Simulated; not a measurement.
Start of a relaxation of bcc Mo (1 1 0) on Si0.75Ge0.25, ordered (0 0 1), Ga on 2 of 4 substrate sites at each interface (film strained to the substrate, started from cuts of the bulks and a machine-learned relaxation; slabs Ge10Si30Ga4 and Mo45, which can lie off the formulas), prepared with a machine-learned potential:

```yaml
crystal:
  lattice:
    - [7.82439, 0.00000, -0.00577]
    - [0.00030, 7.82439, 0.01016]
    - [-1.97511, -1.89379, 25.52918]
  atoms:
    - { symbol: Ge, position: [0.56473, 0.57014, 0.18063] }
    - { symbol: Ge, position: [0.10697, 0.07889, 0.18455] }
    - { symbol: Si, position: [0.59349, 0.07429, 0.17813] }
    - { symbol: Si, position: [0.07850, 0.58205, 0.17992] }
    - { symbol: Ga, position: [0.59331, 0.01644, 0.05626] }
    - { symbol: Ga, position: [0.96395, 0.57185, 0.05853] }
    - { symbol: Si, position: [0.62391, 0.68562, 0.05326] }
    - { symbol: Si, position: [0.94895, 0.24653, 0.05439] }
    - { symbol: Ge, position: [0.60813, 0.35145, 0.05821] }
    - { symbol: Ge, position: [0.27949, 0.80092, 0.06175] }
    - { symbol: Si, position: [0.27041, 0.28840, 0.06106] }
    - { symbol: Si, position: [0.93659, 0.91428, 0.05358] }
    - { symbol: Si, position: [0.84811, 0.08212, 0.12969] }
    - { symbol: Si, position: [0.30032, 0.55638, 0.11998] }
    - { symbol: Si, position: [0.32679, 0.06631, 0.12275] }
    - { symbol: Si, position: [0.80624, 0.66582, 0.13832] }
    - { symbol: Ge, position: [0.64838, 0.61278, 0.39822] }
    - { symbol: Ge, position: [0.14870, 0.13020, 0.39775] }
    - { symbol: Si, position: [0.64000, 0.12295, 0.40019] }
    - { symbol: Si, position: [0.15754, 0.62541, 0.39783] }
    - { symbol: Si, position: [0.59687, 0.33088, 0.23407] }
    - { symbol: Si, position: [0.10036, 0.83467, 0.23630] }
    - { symbol: Si, position: [0.60748, 0.83988, 0.23416] }
    - { symbol: Si, position: [0.10407, 0.34890, 0.23523] }
    - { symbol: Ge, position: [0.86429, 0.34959, 0.28928] }
    - { symbol: Ge, position: [0.36973, 0.85024, 0.28853] }
    - { symbol: Si, position: [0.36637, 0.35009, 0.28844] }
    - { symbol: Si, position: [0.86663, 0.85137, 0.29120] }
    - { symbol: Si, position: [0.87616, 0.11265, 0.34570] }
    - { symbol: Si, position: [0.38412, 0.61030, 0.34214] }
    - { symbol: Si, position: [0.38571, 0.11478, 0.34249] }
    - { symbol: Si, position: [0.88937, 0.61255, 0.34485] }
    - { symbol: Si, position: [0.56948, 0.38160, 0.45217] }
    - { symbol: Si, position: [0.18749, 0.88458, 0.44981] }
    - { symbol: Si, position: [0.67713, 0.87938, 0.45268] }
    - { symbol: Si, position: [0.24930, 0.39188, 0.44774] }
    - { symbol: Ge, position: [0.12406, 0.42850, 0.53166] }
    - { symbol: Ge, position: [0.12601, 0.99854, 0.53562] }
    - { symbol: Si, position: [0.46426, 0.56415, 0.53840] }
    - { symbol: Si, position: [0.82652, 0.80878, 0.53596] }
    - { symbol: Ga, position: [0.80471, 0.15700, 0.52499] }
    - { symbol: Ga, position: [0.45133, 0.88469, 0.51629] }
    - { symbol: Si, position: [0.46672, 0.23586, 0.53909] }
    - { symbol: Si, position: [0.79546, 0.49641, 0.53465] }
    - { symbol: Mo, position: [0.99714, 0.60046, 0.61435] }
    - { symbol: Mo, position: [0.66205, 0.70518, 0.60975] }
    - { symbol: Mo, position: [0.99834, 0.26330, 0.60899] }
    - { symbol: Mo, position: [0.66606, 0.36799, 0.61129] }
    - { symbol: Mo, position: [0.99077, 0.93138, 0.61916] }
    - { symbol: Mo, position: [0.33035, 0.46783, 0.61638] }
    - { symbol: Mo, position: [0.65589, 0.03181, 0.60585] }
    - { symbol: Mo, position: [0.32708, 0.13134, 0.61459] }
    - { symbol: Mo, position: [0.32428, 0.79863, 0.60751] }
    - { symbol: Mo, position: [0.84865, 0.83623, 0.70546] }
    - { symbol: Mo, position: [0.51889, 0.94112, 0.70210] }
    - { symbol: Mo, position: [0.85369, 0.50089, 0.70359] }
    - { symbol: Mo, position: [0.51999, 0.61041, 0.70398] }
    - { symbol: Mo, position: [0.84949, 0.16876, 0.70315] }
    - { symbol: Mo, position: [0.18864, 0.72192, 0.70437] }
    - { symbol: Mo, position: [0.52276, 0.27421, 0.70462] }
    - { symbol: Mo, position: [0.18452, 0.38688, 0.70500] }
    - { symbol: Mo, position: [0.18705, 0.05483, 0.70534] }
    - { symbol: Mo, position: [0.70908, 0.07697, 0.79464] }
    - { symbol: Mo, position: [0.37768, 0.18694, 0.79513] }
    - { symbol: Mo, position: [0.70922, 0.74277, 0.79500] }
    - { symbol: Mo, position: [0.37768, 0.85351, 0.79446] }
    - { symbol: Mo, position: [0.71045, 0.40926, 0.79490] }
    - { symbol: Mo, position: [0.04271, 0.96601, 0.79530] }
    - { symbol: Mo, position: [0.37671, 0.52004, 0.79497] }
    - { symbol: Mo, position: [0.04286, 0.63240, 0.79463] }
    - { symbol: Mo, position: [0.04236, 0.29891, 0.79497] }
    - { symbol: Mo, position: [0.56577, 0.31877, 0.88643] }
    - { symbol: Mo, position: [0.23420, 0.43069, 0.88583] }
    - { symbol: Mo, position: [0.56739, 0.98270, 0.88435] }
    - { symbol: Mo, position: [0.23347, 0.09672, 0.88560] }
    - { symbol: Mo, position: [0.56451, 0.64757, 0.88569] }
    - { symbol: Mo, position: [0.90098, 0.20963, 0.88620] }
    - { symbol: Mo, position: [0.23220, 0.76340, 0.88594] }
    - { symbol: Mo, position: [0.90148, 0.87998, 0.88567] }
    - { symbol: Mo, position: [0.89781, 0.54483, 0.88473] }
    - { symbol: Mo, position: [0.41294, 0.54629, 0.98519] }
    - { symbol: Mo, position: [0.08864, 0.68774, 0.97527] }
    - { symbol: Mo, position: [0.42284, 0.21498, 0.97594] }
    - { symbol: Mo, position: [0.08880, 0.35075, 0.97520] }
    - { symbol: Mo, position: [0.42193, 0.87495, 0.97403] }
    - { symbol: Mo, position: [0.75456, 0.45309, 0.97833] }
    - { symbol: Mo, position: [0.10595, 0.02480, 0.98510] }
    - { symbol: Mo, position: [0.75986, 0.11887, 0.97773] }
    - { symbol: Mo, position: [0.75634, 0.78634, 0.97554] }
```

Calculation: PBE (plane waves to 420 eV, PAW). Spin–orbit coupling is left out; the runs are not spin-polarised. Its k-point mesh 4×4×1, Fermi–Dirac width 0.05 eV.

Held fixed: cell quantities a, b, gamma; free forces relaxed under 0.04 eV/Å.

Task: What does it relax into, and how much energy is released?

Result: The energy falls by 3.259 eV, and the end has space group P1.

```yaml
crystal:
  lattice:
    - [7.82423, 0.00018, 0.05064]
    - [0.00050, 7.82416, -0.06000]
    - [-1.79104, -2.12271, 25.53439]
  atoms:
    - { symbol: Ge, position: [0.57220, 0.57882, 0.18136] }
    - { symbol: Ge, position: [0.07799, 0.07914, 0.18384] }
    - { symbol: Si, position: [0.56618, 0.07177, 0.18102] }
    - { symbol: Si, position: [0.08031, 0.58994, 0.18515] }
    - { symbol: Ga, position: [0.61156, 0.00256, 0.05449] }
    - { symbol: Ga, position: [0.96199, 0.57295, 0.05578] }
    - { symbol: Si, position: [0.62558, 0.66761, 0.04902] }
    - { symbol: Si, position: [0.95882, 0.23511, 0.05175] }
    - { symbol: Ge, position: [0.62749, 0.34113, 0.05854] }
    - { symbol: Ge, position: [0.29278, 0.78656, 0.06202] }
    - { symbol: Si, position: [0.28278, 0.29759, 0.06394] }
    - { symbol: Si, position: [0.94458, 0.92171, 0.04813] }
    - { symbol: Si, position: [0.81678, 0.97059, 0.13650] }
    - { symbol: Si, position: [0.30739, 0.55724, 0.12531] }
    - { symbol: Si, position: [0.30599, 0.06484, 0.12246] }
    - { symbol: Si, position: [0.81975, 0.66456, 0.13757] }
    - { symbol: Ge, position: [0.61531, 0.63685, 0.40304] }
    - { symbol: Ge, position: [0.12538, 0.14358, 0.39555] }
    - { symbol: Si, position: [0.61527, 0.14600, 0.40375] }
    - { symbol: Si, position: [0.11937, 0.64591, 0.39960] }
    - { symbol: Si, position: [0.58616, 0.33909, 0.23434] }
    - { symbol: Si, position: [0.08854, 0.84815, 0.24091] }
    - { symbol: Si, position: [0.58325, 0.84595, 0.23744] }
    - { symbol: Si, position: [0.08877, 0.35141, 0.23667] }
    - { symbol: Ge, position: [0.84671, 0.36030, 0.29130] }
    - { symbol: Ge, position: [0.35088, 0.86229, 0.29286] }
    - { symbol: Si, position: [0.35166, 0.36399, 0.28932] }
    - { symbol: Si, position: [0.84270, 0.86208, 0.29280] }
    - { symbol: Si, position: [0.84893, 0.12727, 0.34752] }
    - { symbol: Si, position: [0.35742, 0.62644, 0.34540] }
    - { symbol: Si, position: [0.36928, 0.13199, 0.34326] }
    - { symbol: Si, position: [0.85506, 0.62767, 0.34718] }
    - { symbol: Si, position: [0.52238, 0.40378, 0.45632] }
    - { symbol: Si, position: [0.19215, 0.91148, 0.44809] }
    - { symbol: Si, position: [0.65693, 0.90963, 0.45889] }
    - { symbol: Si, position: [0.21156, 0.40795, 0.44446] }
    - { symbol: Ge, position: [0.13188, 0.40922, 0.53394] }
    - { symbol: Ge, position: [0.10787, 0.00623, 0.53436] }
    - { symbol: Si, position: [0.47884, 0.58504, 0.53941] }
    - { symbol: Si, position: [0.82019, 0.81727, 0.53779] }
    - { symbol: Ga, position: [0.80151, 0.17631, 0.52458] }
    - { symbol: Ga, position: [0.43585, 0.90614, 0.52096] }
    - { symbol: Si, position: [0.47904, 0.24892, 0.53811] }
    - { symbol: Si, position: [0.80547, 0.50492, 0.53396] }
    - { symbol: Mo, position: [0.01620, 0.57667, 0.61760] }
    - { symbol: Mo, position: [0.68479, 0.68782, 0.61763] }
    - { symbol: Mo, position: [0.01861, 0.24085, 0.61609] }
    - { symbol: Mo, position: [0.68712, 0.35242, 0.61614] }
    - { symbol: Mo, position: [0.01656, 0.90487, 0.61977] }
    - { symbol: Mo, position: [0.35027, 0.46186, 0.61563] }
    - { symbol: Mo, position: [0.68449, 0.01899, 0.61592] }
    - { symbol: Mo, position: [0.34961, 0.12214, 0.61368] }
    - { symbol: Mo, position: [0.35009, 0.79346, 0.61443] }
    - { symbol: Mo, position: [0.86747, 0.82205, 0.70646] }
    - { symbol: Mo, position: [0.53161, 0.93341, 0.70337] }
    - { symbol: Mo, position: [0.87037, 0.48827, 0.70511] }
    - { symbol: Mo, position: [0.53519, 0.59897, 0.70505] }
    - { symbol: Mo, position: [0.86541, 0.15476, 0.70465] }
    - { symbol: Mo, position: [0.20333, 0.70976, 0.70537] }
    - { symbol: Mo, position: [0.53324, 0.26706, 0.70456] }
    - { symbol: Mo, position: [0.20083, 0.37481, 0.70441] }
    - { symbol: Mo, position: [0.20140, 0.04335, 0.70518] }
    - { symbol: Mo, position: [0.71871, 0.07054, 0.79377] }
    - { symbol: Mo, position: [0.38677, 0.18100, 0.79366] }
    - { symbol: Mo, position: [0.71863, 0.73739, 0.79357] }
    - { symbol: Mo, position: [0.38593, 0.84760, 0.79359] }
    - { symbol: Mo, position: [0.71949, 0.40358, 0.79385] }
    - { symbol: Mo, position: [0.05295, 0.96018, 0.79388] }
    - { symbol: Mo, position: [0.38593, 0.51399, 0.79408] }
    - { symbol: Mo, position: [0.05341, 0.62540, 0.79399] }
    - { symbol: Mo, position: [0.05255, 0.29292, 0.79378] }
    - { symbol: Mo, position: [0.57055, 0.31747, 0.88283] }
    - { symbol: Mo, position: [0.23767, 0.43023, 0.88317] }
    - { symbol: Mo, position: [0.57086, 0.98464, 0.88295] }
    - { symbol: Mo, position: [0.23739, 0.09803, 0.88254] }
    - { symbol: Mo, position: [0.56992, 0.65045, 0.88241] }
    - { symbol: Mo, position: [0.90460, 0.20919, 0.88261] }
    - { symbol: Mo, position: [0.23748, 0.76370, 0.88232] }
    - { symbol: Mo, position: [0.90593, 0.87508, 0.88253] }
    - { symbol: Mo, position: [0.90523, 0.54187, 0.88292] }
    - { symbol: Mo, position: [0.42062, 0.56506, 0.97001] }
    - { symbol: Mo, position: [0.09398, 0.68504, 0.97309] }
    - { symbol: Mo, position: [0.41965, 0.23165, 0.97335] }
    - { symbol: Mo, position: [0.09353, 0.34982, 0.97325] }
    - { symbol: Mo, position: [0.41714, 0.89758, 0.96974] }
    - { symbol: Mo, position: [0.75428, 0.45344, 0.97027] }
    - { symbol: Mo, position: [0.09014, 0.01634, 0.96923] }
    - { symbol: Mo, position: [0.75538, 0.12275, 0.97069] }
    - { symbol: Mo, position: [0.75635, 0.78774, 0.97091] }
```
